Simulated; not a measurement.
Al: response to strain

Base system: Al in the fcc (Cu type) structure (space group Fm-3m, No. 225; a = 4.015 Å; relaxed with 0.1 eV smearing). Axes: x, y, z lie along the cube axes.

Strains are applied to the cell and any free atomic positions relax; under biaxial strain the out-of-plane vector relaxes too.

Computed with DFT with PBEsol, PAW potentials and a 420 eV plane-wave cutoff, spin-orbit coupling left out.

Candidates:
(a) biaxial strain −1.25 %, plane normal [111], relaxed out of plane
(b) biaxial strain −1.67 %, plane normal [111], relaxed out of plane
(c) biaxial strain −0.83 %, plane normal [111], relaxed out of plane
(d) biaxial strain −2.08 %, plane normal [111], relaxed out of plane
(e) biaxial strain −0.42 %, plane normal [111], relaxed out of plane

Notes on the quantities. energy relative to the base: free energy F.

Question: Order them by energy relative to the base, highest first.

Answer: (d) biaxial strain −2.08 %, plane normal [111], relaxed out of plane (+6.2 meV/atom), (b) biaxial strain −1.67 %, plane normal [111], relaxed out of plane (+3.8 meV/atom), (a) biaxial strain −1.25 %, plane normal [111], relaxed out of plane (+2.1 meV/atom), (c) biaxial strain −0.83 %, plane normal [111], relaxed out of plane (+0.9 meV/atom), (e) biaxial strain −0.42 %, plane normal [111], relaxed out of plane (+0.2 meV/atom)

Stability against distortions was not tested.
